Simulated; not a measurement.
Results of PBE (plane waves, PAW) for spinel CdAl₂O₄.

Settings: plane-wave cutoff 520 eV, 8×8×8 k mesh, Fermi–Dirac smearing 0.01 eV, scalar-relativistic PAW data made under PBE.

Cell (measured lattice):

Al₂CdO₄ has the cubic space group Fd-3m, origin choice 1 (No. 227), the spinel structure, Pearson symbol cF56. Conventional cell: a = b = c = 8.3550 Å, α = β = γ = 90.00°. Al on 16c has 6 O at 1.937 Å (octahedral). Cd on 8b is coordinated by 4 O at 2.096 Å (tetrahedral). O on 32e is surrounded by 3 Al at 1.937 Å and 1 Cd at 2.096 Å (tetrahedral). (Neighbours: up to the widest gap in distance over summed covalent radii, below 1.35, at either atom; cation-cation and far metal-metal contacts left out.)
(The calculation used a cell of 14 atoms; values per cell refer to that cell.)

Problem. Give the computed band gap.

Solution. 
- band gap = 2.90 eV

Note: cell and atoms aren't relaxed at this level (largest force component 0.02 eV/Å, pressure 7.4 GPa).

Spin–orbit coupling is not included.

Static lattice: no zero-point or thermal effects.

It cost very roughly 30 core-seconds of CPU time.
